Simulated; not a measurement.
Starting geometry of a relaxation of a model of amorphous indium oxide (In42O63), as a machine-learned potential (CHGNet) left it. It is a model cell: composition and starting density were chosen by hand, and all elements were melted together.

```xyz
105
Lattice="11.3213 0.0000 0.0000 0.0000 11.3213 0.0000 0.0000 0.0000 11.3213" Properties=species:S:1:pos:R:3 pbc="T T T"
In     3.2613     7.1606     7.7397
In     7.6674     1.4141     6.9993
In     4.9746    10.9736    10.8248
In     9.1499     3.1738     1.6580
In     6.1218     9.6958     7.0380
In     2.5591     0.2116     2.4564
In     5.4750     2.2264     1.7387
In     5.5008     7.0881     4.9766
In     2.8556     7.9176    11.0582
In     0.0497     7.3519     8.5873
In     8.7044     5.3461     9.6675
In    11.2287     9.9472     6.3022
In     1.8905    10.4814     8.9061
In     9.1480     1.1216     4.0786
In     0.9020     5.2875     0.0783
In     7.8891     2.2148    10.0862
In     9.8592     4.2198     6.7110
In     5.8160    10.9385     4.1838
In     0.9776     3.2771     2.7855
In     7.9445    10.9418     0.9603
In     1.0076     1.5529     5.8873
In     7.0073     3.7849     4.3347
In     4.5356     4.8700    10.2172
In     8.6207     9.1765     3.6528
In     9.9821     7.8159     0.3648
In     1.4185     5.9152     5.1937
In    10.0849     5.9693     3.2426
In     3.8296     5.2146     2.3378
In     5.1208     8.3451     1.9925
In     2.1588     3.9727     8.1821
In     8.5426    10.1225     9.2007
In     3.2504     9.3120     5.4576
In     3.8098     2.6919     4.7376
In     2.2923     2.2516    11.0833
In    11.0405     0.0877     0.7269
In    10.9894     1.9032     8.9326
In     6.9760     5.6519     1.2070
In     5.9504     4.4361     7.3908
In     6.2889     7.7319     9.9338
In     4.5564     1.4665     7.7866
In     8.7240     7.7697     6.6504
In     1.4384     8.4463     2.5547
O      2.4530     4.4337     4.0022
O      1.1119     1.5776     1.4837
O      2.3404     4.0610     1.2035
O      5.4360     6.8682     0.3313
O      3.8541    11.2588     9.0596
O      9.2554     3.4886     8.7447
O      9.3213     1.3884     0.3224
O     10.7559     5.0817     5.0677
O      5.0687     3.7091     3.3691
O      1.8468     9.0930     7.0305
O      1.3476     6.0117     7.4863
O      4.5119     0.9856     3.3297
O      0.7048     0.2768     7.5764
O      7.2343     8.5090     5.3189
O      6.8479     9.8110    10.6975
O      6.4666     5.5145     9.1999
O      6.7352     5.4524     5.7334
O      9.9916     8.6551     5.1905
O      7.4684     2.1532     2.8612
O      4.0065     9.5381     0.6733
O      6.4516     2.5765     8.4740
O      1.9866    10.0169     3.9646
O      8.0757     4.0075    11.3159
O      1.3415     8.6500     9.6905
O     10.6235     6.2039    10.1928
O      3.6729     2.9336     9.5009
O      6.8243     9.8849     2.4735
O      2.6629     5.8993    10.2951
O      9.1459     7.6354     2.3212
O      9.6336     9.8826    11.1022
O      0.5110     7.0572     3.7210
O      6.5326     1.1298     0.1357
O      5.6784     6.4634     2.9672
O      9.4624    10.8734     2.5388
O      0.8818     0.6583    10.2185
O      8.1860     4.8947     2.8269
O     10.1167     9.0401     7.9788
O      8.1091     6.9263    11.0272
O      9.5242     6.1403     7.6769
O      0.6772     7.3794     0.8111
O      4.8715     8.1417     6.7262
O      3.8359     1.1213     0.7304
O     10.3440     2.6139     3.2877
O     10.6924     0.3768     5.3008
O      5.2574     4.2076     0.7949
O     10.8737     4.6557     1.6562
O      4.2362     8.1312     9.3689
O      1.9958     1.7309     4.0600
O      7.6050     0.1084     5.2258
O      7.4484     8.4537     8.2671
O      6.7607    11.2455     8.1987
O      0.8959     3.5161     9.9145
O      4.6537    11.0291     6.1168
O      3.1558     7.2260     1.9108
O      5.6209     2.7060     6.0042
O      8.5241     2.8588     5.6988
O      4.0078     5.1225     7.9087
O      3.1885     6.9940     5.4367
O      4.7937     9.0529     3.9943
O      1.2567    10.1642     1.3738
O      9.1190     0.8425     8.7247
O      0.2986     3.0987     7.1972
O      2.9173     2.4028     6.7244
```

The numbers are results of PBE, scalar-relativistic without spin-orbit coupling (plane waves to 420 eV, PAW), not measurements. Sampling: the zone centre alone; Fermi-Dirac width 0.02 eV; no spin polarisation. The cell is held.

Bonds are counted up to In-In 3.12 Å, In-O 2.58 Å, O-O 1.58 Å. Two cations that share two anions don't count as bonded, nor two that share one unless they lie closer than In-In 3.04 Å.

### Question
What does the relaxation do?

### Answer
The energy falls by 7 meV/atom in 15 steps, and the largest force component goes from 0.31 to 0.026 eV/Å. The run converged. Stress components of up to 1.1 GPa stay. Mean coordination at one set of cut-offs (metal atoms count anions alone where O, N, F or Cl are present): In 5.60 to 5.50, O 3.73 to 3.67.

### Question
Which 6 atoms move most, and how (Å, apart from the cell's own change and a common shift)?

### Answer

```
atom     dx     dy     dz
----  -----  -----  -----
In5   -0.75  -0.05   0.69
O83    0.46  -0.46   0.18
O93   -0.53   0.25  -0.04
O95   -0.23  -0.40  -0.01
O81   -0.41  -0.10  -0.15
O56    0.10  -0.22  -0.33
```
